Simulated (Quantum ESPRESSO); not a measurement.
Input and output of a relaxation of the atoms for Pb (P-3m1, 2 atoms in the cell) (Quantum ESPRESSO).

Method of the run: LDA (PZ), GBRV 1.5 ultrasoft (LDA) pseudopotentials (plane waves; Quantum ESPRESSO 7.5).

Input as run:

```fortran
&CONTROL
 calculation = 'relax'
 outdir = './tmp/'
 pseudo_dir = './'
 forc_conv_thr = 1.9e-03
/
&SYSTEM
 ibrav = 0
 celldm(1) = 6.5275528191
 nat = 2
 ntyp = 1
 ecutwfc = 40
 ecutrho = 200
 occupations = 'smearing'
 smearing = 'gaussian'
 degauss = 0.0073499
/
&ELECTRONS
 conv_thr = 1e-10
/
&IONS
/
ATOMIC_SPECIES
Pb   207.2000  pb_lda_v1.uspp.F.UPF
CELL_PARAMETERS {alat}
   1.0000000000     0.0000000000     0.0000000000
  -0.5000000000     0.8660254038     0.0000000000
   0.0000000000     0.0000000000     1.7275627877
ATOMIC_POSITIONS {crystal}
Pb    0.3333333333    0.6666666667    0.2751370000
Pb    0.6666666667    0.3333333333    0.7500000000
K_POINTS {automatic}
8 8 4  0 0 0
```

The program printed (abridged):

```
     Self-consistent Calculation

     iteration #  1     ecut=    40.00 Ry     beta= 0.70

     Threshold (ethr) on eigenvalues was too large:
     Diagonalizing with lowered threshold

     negative rho (up, down):  3.436E-02 0.000E+00

     total energy              =    -328.04916284 Ry
     estimated scf accuracy    <       0.00576253 Ry

     iteration #  2     ecut=    40.00 Ry     beta= 0.70

     negative rho (up, down):  3.470E-02 0.000E+00

     total energy              =    -328.05041612 Ry
     estimated scf accuracy    <       0.00091801 Ry

     iteration #  3     ecut=    40.00 Ry     beta= 0.70

     negative rho (up, down):  3.481E-02 0.000E+00

     total energy              =    -328.05063418 Ry
     estimated scf accuracy    <       0.00039077 Ry

   [... 6 blocks of this kind left out ...]

     iteration # 10     ecut=    40.00 Ry     beta= 0.70

     negative rho (up, down):  3.511E-02 0.000E+00

     total energy              =    -328.05078677 Ry
     estimated scf accuracy    <          4.4E-10 Ry

     iteration # 11     ecut=    40.00 Ry     beta= 0.70

     negative rho (up, down):  3.511E-02 0.000E+00
     End of self-consistent calculation

     the Fermi energy is    10.7070 ev

!    total energy              =    -328.05078677 Ry
     estimated scf accuracy    <          1.9E-11 Ry
     smearing contrib. (-TS)   =      -0.00086355 Ry
     internal energy E=F+TS    =    -328.04992323 Ry

     convergence has been achieved in  11 iterations

     negative rho (up, down):  3.511E-02 0.000E+00

     Forces acting on atoms (cartesian axes, Ry/au):

     atom    1 type  1   force =     0.00000000   -0.00000000   -0.00178043
     atom    2 type  1   force =     0.00000000    0.00000000    0.00178043

     Total force =     0.002518     Total SCF correction =     0.000022

     BFGS Geometry Optimization
     Energy error            =      6.3E-06 Ry
     Gradient error          =      1.8E-03 Ry/Bohr

     bfgs converged in   1 scf cycles and   0 bfgs steps
     (criteria: energy <  1.0E-04 Ry, force <  1.9E-03 Ry/Bohr)

     End of BFGS Geometry Optimization

     Final energy             =    -328.0507867736 Ry
Begin final coordinates

ATOMIC_POSITIONS (crystal)
Pb               0.3333333333        0.6666666667        0.2751370000
Pb               0.6666666667        0.3333333333        0.7500000000
End final coordinates

   JOB DONE.
```

The run stopped without moving any atom: the starting force (0.00178 Ry/bohr) already lay just under the loose threshold of 0.0019 Ry/bohr. The final coordinates are those of the input, not a relaxed structure. 

Summary of the result:
- Free energy E − TS = -4463.3583 eV
- Fermi level (on the code's own zero) = 10.71 eV
- Largest force (vector length) = 0.046 eV/Å
- Relaxation steps = 0

The starting cell comes from a database of computed structures (which also holds hypothetical and non-ambient phases and stackings), without a prior relaxation at this level. Its lattice was rescaled by up to half a per cent. It is hcp lead, not the fcc phase that is stable at ambient conditions. For this run, on top of that: one atom moved by 0.15 angstrom, which lowers the symmetry to P-3m1. The relaxation keeps the symmetry of its start, so its end need not be a minimum.
